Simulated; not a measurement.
# KI: band gap against strain

KI (rock salt, Fm-3m, 46.315 Å³/atom at rest) under an equal strain ε in the (001) plane with the normal axis free, as in a coherent film. PBE in a plane-wave DFT program (PAW, default set), 420 eV, 8×8×8 Γ-centred mesh, Fermi-Dirac smearing 0.05 eV; ions are relaxed within the symmetry of each cell. Gaps are the smallest over the k-mesh and a band path, without spin-orbit coupling; in all rows the valence edge lies at Γ and the conduction edge at Γ.

Here s stands for strain and Eg for gap.

```
strain (%)  gap (eV)
----------  --------
-3.00              ?
-1.50          3.911
-1.00          3.892
-0.50          3.874
0.00           3.855
```

Question: Using a straight line, estimate the missing Eg at s = -3.00 from the other rows, showing the fit.

Answer: Means: s -0.75000, Eg 3.8830. About the means, the sum of products is -0.046500 and the sum of squares of s is 1.2500; the slope is their ratio. Least squares gives Eg = 3.8551 - 0.03720·s. Residuals (row less fit): 0.0001, -0.0003, 0.0003, -0.0001; standard error 0.0003 (degrees of freedom: 2). Over these rows the gap moves by -3.7 ± 0.03 eV per unit strain. At the withheld row, Eg = 3.8551 - 0.03720 × (-3.0) = 3.9667 eV. The calculation gives 3.965 eV, 0.0017 eV below the prediction (1.5 % of the range of Eg in the table). The row lies outside the fitted rows, so this is an extrapolation. The fitted rows scatter only by rounding.

Spin-orbit coupling is left out, which can shift this property for KI. Rows are the converged runs of the series near zero and its far end; series whose fitted rows scatter by over a few per cent of the range, as at a crossing or softening among them, aren't shown in this form. Most that stay on the fit to the last digits aren't either.
